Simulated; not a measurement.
Worked sum: energy of the reaction between neutral defects in Al2O3 (corundum, R-3c)

This concerns the energy of the reaction between neutral defects in Al2O3 (corundum, R-3c). Reaction: cell B + Al (fcc) → cell A. A negative value means that the right-hand side lies lower.

A: a supercell of 80 sites of Al2O3 (corundum, R-3c) with Ga off the lattice sites (6 O at 2.11–2.42 Å and 2 Al at 2.23 Å); an odd number of electrons; spin state with PBE: net moment 1.0 μB a cell.

B: a supercell of 80 sites of Al2O3 (corundum, R-3c) with Ga on an Al site (6 O at 1.91–2.08 Å); spin state with PBE: run without spin.

Setting: static, neutral cells (PAW) whose structures rest at the PBE level. The program runs with its PAW set soft_1. Other levels take these structures. The lattices are those relaxed with PBE, so at other levels the solids can be strained, which adds to the spread. Larger cells are relaxed from a start prepared with the learned potential CHGNet, on a coarser mesh till forces fall under 0.03 eV/Å, which some starts already meet. A dispersion term (D3(BJ), or D4 for r2SCAN) was computed beside these levels and is taken off wherever the name lacks it. Space groups of crystals are read within 0.01 Å. No search over spin orders was made beyond those shown. Cell B has symmetry R3 within 0.02 Å and got no random move, so less symmetric positions, which may lie lower, weren't tried.

Total energies of the cells in eV, at zero smearing width. They compare only within one column; the weights balance every element.

```csv
cell,atoms,weight,PBE,r2SCAN+D4
A: Al2O3:Ga_i,81,+1,-48328.89789,-48511.94319
B: Al2O3:Ga_Al,80,−1,-47799.66465,-47979.65914
Al (fcc),1,−1,-537.50448,-540.52651
```

PBE: (-48328.89789) − (-47799.66465) − (-537.50448) = 8.271 eV.

r2SCAN+D4: (-48511.94319) − (-47979.65914) − (-540.52651) = 8.242 eV.

What follows from the PBE value: Per mole of the reaction as written, 8.271 eV × 96.485 = 798.0 kJ.
